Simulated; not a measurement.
The reference is ZrSe2 in the CdI2 type structure (space group P-3m1, No. 164; a = 3.660 Å, c = 5.841 Å; layered, stacked along the Cartesian z axis; relaxed with 0.1 eV smearing). Axes: x lies along a and z along c of the hexagonal cell.

Calculations: plane-wave PAW DFT at the PBEsol-D3(BJ) level (unnamed code 420 eV), no SOC.

The change: tensile biaxial strain of 2.00 % in the plane normal to [001], as in epitaxy on a mismatched substrate; the out-of-plane cell vector and the atoms relax.

Task: Estimate the effect on the in-plane stress.

Result: The mean in-plane stress (compression positive) comes out as -2.5 GPa.

Task: How does this affect the out-of-plane strain?

Result: The out-of-plane strain comes out as -0.82 %.

Stability against distortions was not tested. The final runs are not spin-polarised.
